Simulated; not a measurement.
For AlN (model structure, started from the litharge type but relaxed to flat square sheets stacked with like atoms above each other, P4/mmm, No. 123; a and c are those of the primitive cell with 2 atoms), PBE (plane waves, PAW) gives:

```
Property               Value
-------------------  -------
lattice constant a   2.692 Å
lattice parameter c  5.143 Å
```

### Question
What does PBE-D3(BJ) (PAW) give for the same quantities?

### Answer

- lattice constant a: 2.681 Å (shrinks by 0.4 %)
- lattice parameter c: 3.842 Å (decreases by 25 %)

Changes are worked out from the printed values.

Unless a cell is named, each level is at its own relaxed cell (PBE 18.64, PBE-D3(BJ) 13.81 Å³/atom).

The program's density-functional and Hartree–Fock values are scalar-relativistic unless marked +SOC, with PAW data made under PBE.

A model structure was made by putting elements into a prototype or built by hand; it is no filed structure, need not be a known phase, and can be a saddle point held by its symmetry.
